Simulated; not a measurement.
A structure of GaN-ML on WSe2 (WSe2 trigonal-prismatic (1H); the planes next to the gap being Se below and Ga/N above; GaN-ML a predicted or substrate-bound sheet, here free; layers strained to one cell) off equilibrium:

```
CELL_PARAMETERS angstrom
      3.28548     0.00000     0.00000
     -1.64274     2.84531     0.00000
      0.00000     0.00000    24.71000
ATOMIC_POSITIONS crystal
  Se 0.66667 0.33333 0.36423
  W  0.33333 0.66667 0.43221
  Se 0.66667 0.33333 0.50020
  Ga 0.33333 0.66667 0.63577
  N  0.66667 0.33333 0.63577
```

All values below come from PBE (plane waves to 420 eV, PAW). No dispersion term, so most of the van der Waals attraction between the layers is missing from the forces. No spin–orbit coupling. Its k-point mesh 12×12×1, Fermi–Dirac width 0.01 eV. A dipole correction is on.

What forces act on the atoms (eV/Å, in the order given)?


```json
[
 {"atom": "Se1", "Fx": "0.000", "Fy": "0.000", "Fz": "-0.202"},
 {"atom": "W2", "Fx": "0.000", "Fy": "0.000", "Fz": "-0.084"},
 {"atom": "Se3", "Fx": "0.000", "Fy": "0.000", "Fz": "0.008"},
 {"atom": "Ga4", "Fx": "0.000", "Fy": "0.000", "Fz": "0.111"},
 {"atom": "N5", "Fx": "0.000", "Fy": "0.000", "Fz": "0.167"}
]
```
